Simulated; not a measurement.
AlP (I-4m2), the program with PBEsol with spin-orbit coupling, rigid bands: Condition of this run: biaxial stress xx = yy = -1 GPa (compression positive) (the target of the relaxation). band gap 1.35 eV, N_c = 6.35e18 cm⁻³ and N_v = 2.10e19 cm⁻³ at 300 K, conductivity masses along x (a = (0.00, 2.76, 2.71) Å; b = (2.76, 0.00, 2.71) Å; c = (2.76, 2.76, 0.00) Å) of 0.273 mₑ (electrons) and 0.671 mₑ (holes). Take k_BT = 0.02585 eV.

Question: Find the intrinsic carrier density and the intrinsic Fermi level.

Answer: n_i = √(N_c N_v) exp(−E_g/2k_BT) = 1.15e19 × exp(−26.11) = 5.3e7 cm⁻³. The level lies (k_BT/2) ln(N_v/N_c) = 15 meV from mid-gap (positive towards the conduction band). Each 0.1 eV added to the gap lowers n_i by a factor of 6.9.

Question: What thermal injection velocity √(2k_BT/πm) limits a ballistic channel along the direction named?

Answer: 1.03e7 cm/s for electrons and 6.57e6 cm/s for holes, a ratio of √(m_h/m_e) = 1.57, for dilute carriers.

Question: A film of it is 8 nm thick, with its normal along the direction named. Estimate the confinement energies in an infinite well.

Answer: ħ²π²/(2m t²) = 0.376 eV·nm²/(m/mₑ × t²) gives 21.5 meV for electrons and 8.76 meV for holes, so the gap would widen to about 1.38 eV. Finite barriers and nonparabolic bands lower this, and where several valleys or bands share the same edge energy, which strain can lift, the heaviest mass along the normal sets the lowest level, not this average.

Rigid, parabolic bands with the computed gap, which PBEsol puts too low, so that the real n_i is far smaller; masses take one relaxation time for all states.
